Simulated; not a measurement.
Amorphous Si, 512 atoms, melt quenched at 100 K/ps, density 0.99 of the crystal's

Prepared with Stillinger-Weber potential (Si.sw) in LAMMPS: melt at 3000 K, cooled from 1800 to 500 K at 100 K/ps at fixed volume, minimised. Geometry as solved with PBE, support functions at accuracy medium on the grid of 420 eV in the unnamed code.

The relaxation was stopped after a set number of steps, with force components up to 0.857 eV/Å left.

```xyz
512
Lattice="21.95 0.00 0.00 0.00 21.95 0.00 0.00 0.00 21.95" Properties=species:S:1:pos:R:3 pbc="T T T"
Si    18.89    13.03     7.20
Si     8.32     9.25    18.27
Si     3.38     3.68     8.25
Si    11.28    20.80    11.16
Si    21.58    12.57    19.78
Si     8.10    18.59    21.69
Si    16.93     9.66     1.52
Si    14.56    11.56    20.00
Si    15.38    10.04    10.56
Si     7.14    15.87    20.69
Si    14.62    12.30     3.37
Si    20.55    17.22    13.82
Si     1.60     0.19     2.63
Si    19.33    11.67    16.50
Si    21.40     3.50     4.67
Si    17.92    16.82    20.21
Si    14.49    14.64     2.70
Si    20.04    19.47    16.63
Si    14.43    16.62    19.53
Si    15.10    15.71    11.50
Si    14.39    13.92    10.05
Si     1.35    11.57     1.74
Si    21.02    14.96    19.48
Si    21.49     7.15    13.52
Si    12.19     3.66     1.43
Si     5.33    17.03    14.42
Si    18.07    13.94    10.64
Si    18.76    20.79     7.92
Si     9.71     4.02     1.40
Si     2.92    11.00    17.82
Si    13.63    10.75     0.09
Si    15.69     6.10     2.12
Si    13.86    14.25    16.01
Si     9.16     4.12    19.27
Si    19.81    11.43     2.86
Si     4.60     9.73     9.61
Si     1.21     8.32     4.79
Si    11.13    12.26    15.06
Si    19.16     4.16     9.80
Si     0.68    13.56    16.13
Si     3.30     7.18     1.34
Si     8.86    20.41     8.55
Si    17.45    11.29     8.25
Si     4.61    13.03     0.22
Si     1.03     1.67    16.59
Si    10.65     1.46    21.40
Si     9.93     7.77    10.64
Si    17.02    12.15    16.41
Si    18.93     2.30    15.79
Si    19.20    20.29    11.62
Si    14.97    19.63    11.63
Si    19.30    17.71     1.50
Si     0.39    19.15     1.72
Si    12.15    13.53    13.05
Si    15.04    19.11    13.93
Si     8.10     9.96     7.73
Si     7.54    14.69     5.57
Si    15.55    11.59     1.32
Si    14.86    18.03    17.74
Si    20.08    11.05    18.72
Si    18.94     4.66    21.35
Si    15.37     7.26    20.07
Si     6.60     8.49     0.08
Si    20.29    13.73    15.94
Si    13.45     7.22     9.28
Si    18.06     0.90    17.49
Si     1.33    12.29    12.31
Si     1.54     0.41    13.27
Si     3.31    16.68     0.63
Si     6.84     9.74     2.09
Si     2.43     7.51     6.77
Si    12.07    16.41     5.31
Si    17.72    19.47    13.74
Si     4.30    12.17     9.24
Si    14.47    16.07     4.63
Si    21.72    14.52     9.53
Si    19.62    13.05    12.17
Si    14.67     2.54    17.62
Si    15.75    15.17     6.43
Si    18.74     4.92     6.26
Si    21.06     5.71    17.38
Si     8.74    20.84    21.24
Si     1.75    15.48    15.29
Si    19.59     7.83    14.85
Si     1.30    16.13     6.66
Si    21.11    12.79     6.35
Si    16.27     1.41     9.77
Si     2.94    12.21     5.13
Si    18.34    16.83     8.89
Si    12.65     3.03     3.75
Si    16.32     1.17    12.68
Si    15.39     8.38     2.81
Si     2.93     4.58     4.57
Si    10.97    20.52     0.36
Si    21.97     1.75     7.91
Si    17.41    16.66     2.52
Si    14.03     3.43    11.71
Si     6.88     6.23    16.33
Si     4.86     5.84     3.99
Si     5.26    11.69     4.71
Si     8.03     9.04     4.00
Si    12.22     9.29    13.05
Si    20.86     8.92     5.79
Si     0.59    12.60     8.25
Si    14.68     7.03    11.60
Si    13.14     3.80    19.05
Si     4.78     4.39    10.04
Si     9.87     4.36    12.88
Si    10.83    12.80     4.05
Si    19.21    13.61     2.03
Si     0.09    18.75     9.21
Si     0.43    21.85     6.43
Si     2.80    12.87     7.45
Si    14.03    12.16    12.64
Si    10.21     6.25    18.79
Si    20.99    19.40    12.97
Si     1.70     7.27    10.54
Si     2.80    14.52    21.74
Si     9.95     9.36    12.38
Si    19.74     4.80    11.93
Si     8.71     3.17     3.41
Si    18.54     1.93    10.18
Si    13.62    10.65    14.38
Si     3.81    20.48    22.05
Si    20.61    18.42     5.81
Si     7.06     4.77     4.31
Si    12.78    17.70    16.61
Si     2.45    20.96    11.62
Si     6.72    10.69    12.78
Si     9.48    15.43    12.85
Si    10.34     0.27     6.02
Si     1.01     2.99    19.98
Si     1.63     6.91    18.16
Si     6.17    20.15    20.61
Si    17.43    13.77     5.50
Si    19.94     1.59     4.73
Si     8.37    16.71     4.60
Si     7.34    20.81     4.52
Si    20.50    16.35     4.55
Si    13.64     5.52     0.99
Si     2.05    17.19    12.24
Si     7.32    20.73    14.76
Si     1.34    21.43    15.45
Si    21.42    18.10    20.09
Si     4.97     9.06    20.39
Si     4.40    15.50    18.14
Si     2.82     0.59    21.09
Si     6.90    15.28     7.82
Si    13.64     1.39     7.00
Si    19.17     2.68     2.74
Si    11.99     1.41     8.68
Si    16.70    21.10     9.17
Si    12.98    13.39    19.75
Si     6.40    14.42    18.94
Si     4.95    13.10    14.94
Si     0.87    19.43    21.36
Si     3.64    20.79     5.39
Si     5.21    12.68    12.65
Si    21.11    20.73    14.99
Si     2.43    19.28    15.91
Si    21.17    11.08     4.79
Si     6.58     8.40     8.81
Si     8.23     2.68     9.92
Si    10.50     9.48     7.11
Si     6.34     9.82    17.15
Si    17.85     8.60    18.00
Si    17.15    13.24     0.53
Si     2.96     3.19    16.94
Si     3.95     5.69    13.75
Si     8.95    21.45    18.80
Si    13.83    17.67    10.89
Si    16.42    21.33    16.76
Si     8.25     5.18     8.12
Si     4.91     2.53     6.89
Si     3.36    13.12    11.28
Si     9.11    15.70     2.67
Si    17.86    20.25    21.68
Si    10.33    11.43     2.19
Si    -1.79    22.24    10.60
Si     6.25     1.77    16.28
Si    18.55     8.88    11.47
Si    -0.24     6.39    19.61
Si    13.57    11.93     6.95
Si    16.31    16.94    14.44
Si     5.93     0.48     7.56
Si     3.29     0.39     9.90
Si    14.49    14.53    18.33
Si    18.22    10.09    19.93
Si    21.39     6.96     9.44
Si     6.13    18.80    15.90
Si     6.01    16.63    12.04
Si    12.76    11.56     4.74
Si    19.90     3.69    17.49
Si    12.07     4.20    10.61
Si    16.73     0.24     6.26
Si    10.62     3.62     4.84
Si     1.27     5.44    21.28
Si    17.08     2.80    14.35
Si     2.46     8.81     8.90
Si    12.66    20.34     5.09
Si     4.33    19.42    17.33
Si     1.24    13.93     1.56
Si     6.61     0.89     9.79
Si     0.09    14.72     5.26
Si    12.71     2.63    21.19
Si     8.80    16.28     8.93
Si    20.40     7.92     0.83
Si    16.13    15.33     1.09
Si    16.26    12.39    10.12
Si    11.48     4.07    14.63
Si    12.16     6.30    15.41
Si    22.14    10.38    11.52
Si    14.09     0.27    16.81
Si    10.21     9.36     3.19
Si     8.87     7.25    17.14
Si    20.15    19.84    18.92
Si     6.61    14.21    11.63
Si    12.38     5.80    17.90
Si     5.46     1.80     3.32
Si    19.39    14.66     8.81
Si    16.89    12.16    20.24
Si     3.51    11.23    15.43
Si     8.38    16.87    14.34
Si    10.96     0.61    19.21
Si    13.56     3.05    14.03
Si     2.58    19.99     2.25
Si     7.64     3.93    13.57
Si     8.04     3.22    15.82
Si     0.29     9.86    15.50
Si    17.37     1.35     1.96
Si    11.74     9.31     4.97
Si     1.66     9.16    18.82
Si    20.75     0.70     0.38
Si     9.26    14.82    21.43
Si     9.71    19.62    17.54
Si     4.40    17.77    19.06
Si    11.37     8.38    19.31
Si    16.05    21.29    14.32
Si    15.85    17.01    21.37
Si    20.51     3.08     0.72
Si    11.14    12.45    18.59
Si     8.18    13.95     1.45
Si    20.43     5.13     8.07
Si    10.05    18.81    11.91
Si    20.20     7.08    11.51
Si    17.79     6.21     0.94
Si     7.36     0.11     0.86
Si    16.36     4.02     0.05
Si    16.31    17.20     7.58
Si    21.88    11.09    21.79
Si     1.00     4.57     3.19
Si     6.81     6.15    22.15
Si    19.84    10.26     0.77
Si     8.86    11.34    11.55
Si     1.15    18.36     5.90
Si     2.15     5.11     6.78
Si     8.00    14.07    17.08
Si    19.66     1.08     8.22
Si     4.85     1.23    19.75
Si     8.42    16.23    16.48
Si    12.86    19.15    21.74
Si     1.47    12.88    18.31
Si    10.56     2.46     6.95
Si     0.89     3.70     0.95
Si    10.27     2.68    11.19
Si    21.13    21.18     2.42
Si    21.56     9.51    17.74
Si    11.19    15.07     3.52
Si    13.18    10.45    11.23
Si    19.87    18.65     8.19
Si    10.46    10.23    17.91
Si    14.11    19.17     3.52
Si    18.14     4.42    19.00
Si     6.79    17.97    19.63
Si    14.26    10.37    17.94
Si     5.18     7.72    16.97
Si    16.34     3.30     8.04
Si    19.97     7.82    17.17
Si     1.87     2.22     9.42
Si     1.28     8.56    12.59
Si     5.93    14.34     1.74
Si    21.75    14.00    11.84
Si    19.81     0.28    19.06
Si    16.02     5.93    16.13
Si    22.04     3.90     6.88
Si    18.51     9.21     9.05
Si    21.36     1.19    12.47
Si     2.88     2.32    13.40
Si    17.50     6.67    14.33
Si     4.99     1.40    14.29
Si     7.28     6.40    19.77
Si    18.63     0.47    21.18
Si     8.64    18.24     7.56
Si    17.46    18.29     5.77
Si    20.78     8.97     8.22
Si     8.25    11.89     9.22
Si     9.62    17.10     0.83
Si     8.41    13.34    12.93
Si    17.44    16.34    11.14
Si     6.72     4.06     6.53
Si    14.60     5.11    20.78
Si    14.51     0.99    21.34
Si    12.73     7.04     4.58
Si    17.74    15.68    18.14
Si    16.09     5.24     4.26
Si    13.33     0.64    14.39
Si    20.09    16.41    21.22
Si     5.21    21.42     3.73
Si     3.76     2.39     4.87
Si    14.94    21.42     7.62
Si    12.72    21.03    18.55
Si    10.50    19.84     4.18
Si     8.98    12.78     5.61
Si    12.68    18.98    14.64
Si    12.00    13.63    10.63
Si    11.54    11.34     8.03
Si     3.89    20.77     7.94
Si    20.03     0.75    14.38
Si     3.57     5.44    20.42
Si    16.81    13.17    14.25
Si    10.18     0.59    12.36
Si    12.69     4.98     8.46
Si    17.40     8.24    21.43
Si    10.67    20.22    15.37
Si    18.57    15.07     3.83
Si    11.65    15.70    13.71
Si    14.20     7.45    16.01
Si     0.52    10.34     9.15
Si    20.02    10.13    14.71
Si    10.56     6.00     5.16
Si     3.33    16.59     9.02
Si     0.91    16.54     8.91
Si    12.49     7.26     2.10
Si     2.52     4.17    14.86
Si    15.95    19.94    18.67
Si     4.15    15.26    15.65
Si    13.20    11.90    16.31
Si    12.88    17.98     1.89
Si     3.75    15.73    11.19
Si     8.14    11.60     1.39
Si     6.37    13.44     9.33
Si     4.97     9.36    12.02
Si    15.57     0.90     4.29
Si     1.89     3.49    11.51
Si     3.26     9.15    -0.03
Si    14.20     3.71     7.09
Si    19.92    15.45    17.45
Si     4.99    17.63     5.05
Si     8.74     6.18     1.68
Si    13.66     8.02    18.43
Si    20.74    17.30    16.18
Si     6.62    18.41     1.58
Si    10.37    13.78    16.81
Si    10.96     0.55    14.65
Si     4.96     7.02    19.26
Si     8.48     6.66     4.07
Si    14.02     0.74     1.68
Si     0.89    19.15    11.42
Si     8.57    16.91    11.22
Si    12.59    15.60     1.67
Si     7.52    10.57    15.15
Si     0.55    21.74    20.79
Si    16.28     9.93    16.71
Si     7.97     0.90     3.08
Si     4.66     6.95     6.04
Si    18.03    19.10    19.64
Si    21.04    15.03     1.15
Si    10.76    14.91     8.90
Si     0.34     5.61    15.23
Si     9.96    10.20    15.53
Si    10.54     9.23    21.40
Si    16.92     6.42    18.34
Si     3.34    18.27    13.90
Si    10.10    17.95     5.60
Si     1.40    10.69     4.04
Si    10.68    18.84     2.01
Si    15.53    10.52     6.84
Si    18.04     2.39     6.41
Si     3.34     9.43    13.74
Si    12.80     7.02    13.08
Si     0.18     6.84     3.12
Si    13.89     4.74     4.93
Si     6.94    18.46     3.92
Si    14.12    14.12     7.71
Si    19.67     6.85     2.90
Si    19.90    10.69    12.39
Si    10.28     7.83    15.34
Si    21.38     2.04    18.43
Si    12.30    17.40    20.25
Si     8.99     7.40    13.39
Si    18.94    20.00     1.84
Si    21.93     3.25    14.96
Si    16.28    11.58    12.45
Si     0.85    16.48    18.88
Si     3.71     7.97     3.54
Si     9.05    19.11    14.04
Si    18.23    21.84    13.16
Si     7.90    21.96    12.61
Si     6.53     1.97    12.65
Si     8.73     2.99    21.38
Si     6.02     6.28     7.83
Si    15.24     8.68     8.55
Si    10.32     2.50    15.97
Si    13.19     0.80     4.73
Si     7.16     4.86    10.25
Si     5.73    18.94    10.95
Si     2.07    14.33     3.90
Si    17.15     7.35     8.23
Si     3.17     5.51    11.41
Si     1.44     7.64    15.89
Si    13.08    19.86     7.48
Si    16.51     8.26    12.78
Si     4.63     5.21     0.63
Si    16.78     2.48    18.68
Si    15.32     9.12    14.69
Si     3.06    18.45    21.02
Si    11.87    15.54    16.06
Si    10.58     5.87     7.55
Si    15.15    14.90    13.93
Si    11.28    11.41    10.32
Si    12.50    15.81     7.56
Si     6.33     5.83    14.00
Si    21.45    16.99     2.48
Si     2.15     0.60     4.91
Si    15.62    19.44     0.06
Si    15.11     8.14     5.20
Si    13.38     9.44     2.11
Si     4.87     2.07    10.88
Si     3.65     7.60    15.13
Si     7.31    12.90    15.12
Si    14.38    20.80    20.30
Si    17.22    21.19     3.12
Si     5.63    20.56     1.55
Si    17.06     5.17     9.33
Si     5.04    10.85    18.86
Si    11.24    21.05     8.72
Si     7.62     7.22    10.62
Si    18.20    20.55     5.53
Si    17.64     4.69    13.05
Si     2.47    14.79    19.36
Si    15.44     2.77     1.98
Si    16.77    17.27    16.69
Si    21.69     3.50    12.57
Si    11.57     0.56     1.56
Si    17.26    18.92    11.39
Si    11.07     6.06    11.75
Si    13.86    17.68     8.40
Si    12.08    17.76    12.62
Si     1.40    11.85    14.69
Si    18.40    16.37    13.33
Si     7.84    18.19    17.51
Si     7.43    10.82     5.60
Si     2.26     4.56    18.67
Si    11.17     7.87     8.67
Si     2.51     1.88     1.08
Si    18.82     8.26     4.65
Si     5.66    16.42     0.72
Si    15.96    17.80     4.03
Si    17.25     6.83     5.84
Si    16.42    11.68     4.82
Si     7.09     4.37    17.84
Si    16.66    13.57    18.31
Si    13.45     8.12    21.68
Si    11.68    15.31    21.34
Si     0.45    15.80    13.25
Si    19.62     6.97    20.73
Si     4.70    18.61     8.81
Si    15.26     3.69    15.60
Si     7.94    11.51    20.99
Si    15.87     4.97    11.40
Si     4.32    19.93    12.58
Si    17.79    19.32    16.12
Si     5.11     2.85    17.99
Si     8.30     9.21    20.61
Si    16.69     1.90    20.95
Si     4.76     2.83     1.27
Si    18.92    14.17    14.07
Si    11.32    11.42     0.07
Si     0.86     7.27     0.79
Si     7.26    -0.21    17.06
Si     9.89    12.97     7.81
Si     1.43    19.99     7.61
Si     8.02    21.67     6.64
Si    20.52    21.07     4.92
Si     9.87    12.70    20.53
Si     6.21    17.58     7.25
Si    15.15    20.65     2.09
Si    17.92    10.26     3.61
Si     2.11    16.83     2.79
Si    10.21     0.21     3.59
Si     3.40    15.16     7.09
Si     2.92    18.70     4.32
Si     6.73     7.80    12.69
Si     3.59    11.11     1.23
Si    10.94     2.78    18.25
Si     7.41    20.71    10.58
Si    13.47    21.51    12.02
Si     5.79    13.94     4.10
Si    11.71    18.79    18.37
Si     1.10    17.32    16.65
Si     4.75    10.12     3.02
Si     4.91    21.01    14.58
Si     1.06     9.14    21.12
Si     5.93    12.52    20.24
Si     6.40     1.91    21.60
Si    13.91     1.41    10.48
Si    19.46     4.72     4.00
Si     5.46    21.15    18.53
Si    16.75     2.95     4.05
Si     8.32     2.63     7.53
Si     4.13    15.39     4.85
Si    10.36     7.85     1.37
```
